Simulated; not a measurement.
## Hf, response to strain

Start from Hf in the hcp (Mg type) structure (space group P6_3/mmc, No. 194; a = 3.204 Å, c = 5.073 Å; relaxed with 0.1 eV smearing).

Strains are applied to the cell and any free atomic positions relax.

Level of theory: PBE, no spin-orbit coupling.

Candidates:
(a) isotropic strain −0.50 %
(b) isotropic strain +2.50 %
(c) isotropic strain +1.00 %

Notes on the quantities. energy relative to the base: free energy F.

**Question.** Order them by energy relative to the base, lowest first.

**Answer.** (a) isotropic strain −0.50 % (+1.7 meV/atom), (c) isotropic strain +1.00 % (+6.6 meV/atom), (b) isotropic strain +2.50 % (+40 meV/atom)

Whether these cells are dynamically stable was not tested. All final runs are without spin polarisation.
